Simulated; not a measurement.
Start of a relaxation of Cd(S,Se) alloy cell Cd4S3Se (wurtzite start), prepared with a machine-learned potential:

```
CELL_PARAMETERS angstrom
      8.50499    -0.00069    -0.00211
     -0.00060     7.36529    -0.00182
     -0.00172    -0.00171     6.93882
ATOMIC_POSITIONS crystal
  Cd 0.99983 0.32093 0.98904
  Cd 0.50126 0.33489 0.00410
  Cd 0.26026 0.84121 0.00612
  Cd 0.73841 0.83624 0.00461
  Cd 0.25762 0.16068 0.50498
  Cd 0.73772 0.16263 0.50572
  Cd 0.50329 0.66670 0.50166
  Cd 0.00158 0.67855 0.49198
  Se 0.99849 0.33028 0.37583
  S  0.49796 0.33612 0.37581
  S  0.25561 0.83284 0.37598
  S  0.74860 0.83511 0.37471
  S  0.25479 0.16801 0.87541
  S  0.74589 0.16493 0.87616
  S  0.49864 0.66371 0.87364
  Se 0.00052 0.67022 0.87755
```

The numbers are results of PBE (plane waves to 420 eV, PAW), not measurements. No spin–orbit coupling. Its k-point mesh 3×4×4, Fermi–Dirac width 0.01 eV.

Held fixed: nothing of the cell; free forces relaxed under 0.03 eV/Å.

**Question.** What does it relax into, and how much energy is released?

**Answer.** The energy falls by 0.018 eV, and the end has space group Pmc2_1.

```
CELL_PARAMETERS angstrom
      8.48824     0.00023    -0.00018
      0.00020     7.34332     0.00020
     -0.00015     0.00019     6.90652
ATOMIC_POSITIONS crystal
  Cd 0.00005 0.32164 0.98733
  Cd 0.50008 0.33656 0.00420
  Cd 0.25812 0.83760 0.00451
  Cd 0.74186 0.83754 0.00448
  Cd 0.25805 0.16280 0.50448
  Cd 0.74175 0.16282 0.50447
  Cd 0.50020 0.66384 0.50422
  Cd 0.00017 0.67870 0.48734
  Se 0.99992 0.33036 0.37494
  S  0.49993 0.33494 0.37734
  S  0.25586 0.83439 0.37694
  S  0.74439 0.83440 0.37692
  S  0.25578 0.16600 0.87691
  S  0.74430 0.16597 0.87691
  S  0.50001 0.66548 0.87736
  Se 0.00002 0.67000 0.87495
```
